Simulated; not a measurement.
We consider MgSe (F-43m, No. 216, 2 atoms in the cell; start mp-13031; another space group than a measured phase of this formula), described by PBE0 (plane waves, PAW).

Settings: plane-wave cutoff 460 eV, 8×8×8 k mesh, Fermi–Dirac smearing 0.01 eV, scalar-relativistic PAW data made under PBE.

Cell (relaxed with PBEsol):

```xyz
2
Lattice="0.0000 2.9685 2.9685 2.9685 0.0000 2.9685 2.9685 2.9685 0.0000" Properties=species:S:1:pos:R:3 pbc="T T T"
Mg     0.0000     0.0000     0.0000
Se     4.4528     4.4528     4.4528
```

Task: Give the computed band gap.

Result: 
- band gap = 4.29 eV (on the SCF k mesh) (direct)

Note: cell and atoms aren't relaxed at this level (pressure 0.4 GPa).

Spin–orbit coupling is not included.

Static lattice: no zero-point or thermal effects.

The result took about 120 core-seconds (a rough figure).

A start named mp-… is a Materials Project structure, which need not be a measured phase.

The program is a first-principles code.
